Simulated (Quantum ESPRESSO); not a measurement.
Worked example: self-consistent single point of Sn3H2O4 (Cc, 36 atoms in the cell) in Quantum ESPRESSO

Computed with PBEsol, GBRV 1.5 ultrasoft (PBESOL) pseudopotentials (plane waves; Quantum ESPRESSO 7.5).

This input was run:

```fortran
&CONTROL
  calculation = 'scf',
  prefix = 'scf',
  outdir = './tmp',
  pseudo_dir = './',
  tprnfor = .true.,
  tstress = .true.,
/
&SYSTEM
  ibrav = 0,
  nat = 36,
  ntyp = 3,
  ecutwfc = 40,
  ecutrho = 200,
  occupations = 'fixed',
  nbnd = 138,
/
&ELECTRONS
  conv_thr = 1.0d-9,
  mixing_beta = 0.4,
/
ATOMIC_SPECIES
Sn   118.7100  sn_pbesol_v1.4.uspp.F.UPF
H      1.0080  h_pbesol_v1.4.uspp.F.UPF
O     15.9990  o_pbesol_v1.2.uspp.F.UPF
CELL_PARAMETERS {angstrom}
   5.60242000    -5.60344500     0.00000000
   5.60242000     5.60344500     0.00000000
  -0.01381100     0.00000000     9.08522000
ATOMIC_POSITIONS {crystal}
Sn    0.80432000    0.88960000    0.50480000
Sn    0.88960000    0.80432000    0.00480000
Sn    0.30428000    0.62872000    0.00169000
Sn    0.62872000    0.30428000    0.50169000
Sn    0.21414000    0.12830000    0.50867000
Sn    0.12830000    0.21414000    0.00867000
Sn    0.71400000    0.38990000    0.99725000
Sn    0.38990000    0.71400000    0.49725000
Sn    0.51085000    0.00643000    0.78013000
Sn    0.00643000    0.51085000    0.28013000
Sn    0.01205000    0.50787000    0.72609000
Sn    0.50787000    0.01205000    0.22609000
H     0.67263000    0.68355000    0.73710000
H     0.68355000    0.67263000    0.23710000
H     0.17326000    0.83122000    0.76575000
H     0.83122000    0.17326000    0.26575000
H     0.34889000    0.33031000    0.74387000
H     0.33031000    0.34889000    0.24387000
H     0.84941000    0.18439000    0.76574000
H     0.18439000    0.84941000    0.26574000
O     0.62041000    0.76265000    0.66777000
O     0.76265000    0.62041000    0.16777000
O     0.12121000    0.75315000    0.83601000
O     0.75315000    0.12121000    0.33601000
O     0.39988000    0.25224000    0.67296000
O     0.25224000    0.39988000    0.17296000
O     0.90057000    0.26345000    0.83575000
O     0.26345000    0.90057000    0.33575000
O     0.69376000    0.08872000    0.62518000
O     0.08872000    0.69376000    0.12518000
O     0.19412000    0.42762000    0.88312000
O     0.42762000    0.19412000    0.38312000
O     0.32613000    0.92693000    0.62501000
O     0.92693000    0.32613000    0.12501000
O     0.82648000    0.58948000    0.87911000
O     0.58948000    0.82648000    0.37911000
K_POINTS {automatic}
2 2 2  0 0 0
```

The program printed (abridged):

```
     Message from routine setup:
     using ibrav=0 with symmetry is DISCOURAGED, use correct ibrav instead
     G-vector sticks info
     --------------------
     sticks:   dense  smooth     PW     G-vecs:    dense   smooth      PW
     Sum        3569    2861    793               184017   131509   19249

     bravais-lattice index     =            0
     lattice parameter (alat)  =      14.9737  a.u.
     unit-cell volume          =    3849.3981 (a.u.)^3
     number of atoms/cell      =           36
     number of atomic types    =            3
     number of electrons       =       272.00
     number of Kohn-Sham states=          138
     kinetic-energy cutoff     =      40.0000  Ry
     charge density cutoff     =     200.0000  Ry
     scf convergence threshold =      1.0E-09
     mixing beta               =       0.4000
     number of iterations used =            8  plain     mixing
     Exchange-correlation= SLA  PW   PSX  PSC
                           (   1   4  10   8   0   0   0)

     crystal axes: (cart. coord. in units of alat)
               a(1) = (   0.707042  -0.707171   0.000000 )
               a(2) = (   0.707042   0.707171   0.000000 )
               a(3) = (  -0.001743   0.000000   1.146582 )

     reciprocal axes: (cart. coord. in units 2 pi/alat)
               b(1) = (  0.707171 -0.707042  0.001075 )
               b(2) = (  0.707171  0.707042  0.001075 )
               b(3) = ( -0.000000  0.000000  0.872158 )

     ./sn_pbesol_v1.4.uspp.F.UPF
     Pseudo is Ultrasoft + core correction, Zval = 14.0
     Using radial grid of  891 points,  6 beta functions with:
     Q(r) pseudized with  8 coefficients,  rinner =    1.350   1.350   1.350
                                                       1.350   1.350

     ./h_pbesol_v1.4.uspp.F.UPF
     Pseudo is Ultrasoft, Zval =  1.0
     Using radial grid of  615 points,  2 beta functions with:
     Q(r) pseudized with  8 coefficients,  rinner =    0.700

     ./o_pbesol_v1.2.uspp.F.UPF
     Pseudo is Ultrasoft + core correction, Zval =  6.0
     Using radial grid of  737 points,  5 beta functions with:
     Q(r) pseudized with  8 coefficients,  rinner =    0.900   0.900   0.900
                                                       0.900   0.900

     atomic species   valence    mass     pseudopotential
     Sn               14.00   118.71000     Sn( 1.00)
     H                 1.00     1.00800     H ( 1.00)
     O                 6.00    15.99900     O ( 1.00)

      2 Sym. Ops. (no inversion) found ( 1 have fractional translation)

   Cartesian axes

     site n.     atom                  positions (alat units)
         1        Sn     tau(   1) = (   1.1967929   0.0603076   0.5787945  )
         2        Sn     tau(   2) = (   1.1976644  -0.0603076   0.0055036  )
         3        Sn     tau(   3) = (   0.6596673   0.2294347   0.0019377  )
         4        Sn     tau(   4) = (   0.6587958  -0.2294347   0.5752286  )
         5        Sn     tau(   5) = (   0.2412329  -0.0607036   0.5832318  )
         6        Sn     tau(   6) = (   0.2421044   0.0607036   0.0099409  )
   [... 25 lines left out ...]
        32        O      tau(  32) = (   0.4389286  -0.1651245   0.4392784  )
        33        O      tau(  33) = (   0.8848768   0.4248686   0.7166251  )
        34        O      tau(  34) = (   0.8857483  -0.4248686   0.1433342  )
        35        O      tau(  35) = (   0.9996111  -0.1675996   1.0079716  )
        36        O      tau(  36) = (   1.0004825   0.1675996   0.4346806  )

     number of k points=     6
                       cart. coord. in units 2pi/alat
        k(    1) = (   0.0000000   0.0000000   0.0000000), wk =   0.2500000
        k(    2) = (   0.0000000   0.0000000  -0.4360788), wk =   0.2500000
        k(    3) = (  -0.3535857  -0.3535211  -0.0005375), wk =   0.5000000
        k(    4) = (  -0.3535857  -0.3535211  -0.4366163), wk =   0.5000000
        k(    5) = (  -0.7071715   0.0000000  -0.0010750), wk =   0.2500000
        k(    6) = (  -0.7071715   0.0000000  -0.4371538), wk =   0.2500000

     Dense  grid:   184017 G-vectors     FFT dimensions: (  72,  72,  80)

     Smooth grid:   131509 G-vectors     FFT dimensions: (  64,  64,  72)

     Initial potential from superposition of free atoms

     starting charge     259.9994, renormalised to     272.0000

     Self-consistent Calculation

     iteration #  1     ecut=    40.00 Ry     beta= 0.40
     Davidson diagonalization with overlap
     ethr =  1.00E-02,  avg # of iterations =  2.0

     total energy              =   -2431.45637996 Ry
     estimated scf accuracy    <       7.03748896 Ry

     iteration #  2     ecut=    40.00 Ry     beta= 0.40
     Davidson diagonalization with overlap
     ethr =  2.59E-03,  avg # of iterations =  2.0

     total energy              =   -2432.44661897 Ry
     estimated scf accuracy    <       0.78662135 Ry

     iteration #  3     ecut=    40.00 Ry     beta= 0.40
     Davidson diagonalization with overlap
     ethr =  2.89E-04,  avg # of iterations =  2.8

     total energy              =   -2432.59932408 Ry
     estimated scf accuracy    <       0.07648703 Ry

   [... 9 blocks of this kind left out ...]

     iteration # 13     ecut=    40.00 Ry     beta= 0.40
     Davidson diagonalization with overlap
     ethr =  2.76E-12,  avg # of iterations =  6.8

     total energy              =   -2432.60932487 Ry
     estimated scf accuracy    <          8.3E-09 Ry

     iteration # 14     ecut=    40.00 Ry     beta= 0.40
     Davidson diagonalization with overlap
     ethr =  2.76E-12,  avg # of iterations =  3.3

     End of self-consistent calculation

          k = 0.0000 0.0000 0.0000 ( 16403 PWs)   bands (ev):

   -14.8500 -14.8403 -14.8252 -14.8249 -14.8135 -14.8131 -14.7537 -14.6935
   -14.4976 -14.4958 -14.4915 -14.4908 -14.4798 -14.4793 -14.3660 -14.3655
   -14.3616 -14.3585 -14.3534 -14.3520 -14.3482 -14.3467 -14.3363 -14.3361
   [... 15 lines left out ...]

          k = 0.0000 0.0000-0.4361 ( 16406 PWs)   bands (ev):

   -14.8469 -14.8469 -14.8204 -14.8204 -14.8184 -14.8184 -14.7229 -14.7229
   -14.4962 -14.4962 -14.4868 -14.4868 -14.4831 -14.4831 -14.3659 -14.3659
   -14.3600 -14.3600 -14.3508 -14.3508 -14.3492 -14.3492 -14.3362 -14.3362
   [... 15 lines left out ...]

   [... 4 blocks of this kind left out ...]

     highest occupied, lowest unoccupied level (ev):     6.1591    8.3242

!    total energy              =   -2432.60932487 Ry
     estimated scf accuracy    <          2.7E-10 Ry

     The total energy is the sum of the following terms:
     one-electron contribution =   -1319.36087961 Ry
     hartree contribution      =     826.41388409 Ry
     xc contribution           =    -631.95620713 Ry
     ewald contribution        =   -1307.70612221 Ry

     convergence has been achieved in  14 iterations

     Forces acting on atoms (cartesian axes, Ry/au):

     atom    1 type  1   force =     0.00071720   -0.00190072   -0.00015099
     atom    2 type  1   force =     0.00071720    0.00190072   -0.00015099
     atom    3 type  1   force =     0.00166021   -0.00062321    0.00002951
     atom    4 type  1   force =     0.00166021    0.00062321    0.00002951
     atom    5 type  1   force =    -0.00077469    0.00213594   -0.00011118
     atom    6 type  1   force =    -0.00077469   -0.00213594   -0.00011118
   [... 25 lines left out ...]
     atom   32 type  3   force =     0.00180539    0.00446892   -0.00459791
     atom   33 type  3   force =    -0.00480484    0.00136919    0.00438355
     atom   34 type  3   force =    -0.00480484   -0.00136919    0.00438355
     atom   35 type  3   force =    -0.00158575    0.00464506   -0.00430119
     atom   36 type  3   force =    -0.00158575   -0.00464506   -0.00430119

     Total force =     0.156856     Total SCF correction =     0.000124

          total   stress  (Ry/bohr**3)                   (kbar)     P=        4.73
   0.00002493   0.00000000   0.00000037            3.67        0.00        0.05
   0.00000000   0.00002417   0.00000000            0.00        3.56        0.00
   0.00000037   0.00000000   0.00004741            0.05        0.00        6.97

   JOB DONE.
```

The run converged in 14 iterations.

The starting cell comes from a database of computed structures (which also holds hypothetical and non-ambient phases and stackings), without a prior relaxation at this level. Forces in this geometry exceed 1 eV/Å.

Cost on one core of a shared machine: roughly 20 min.
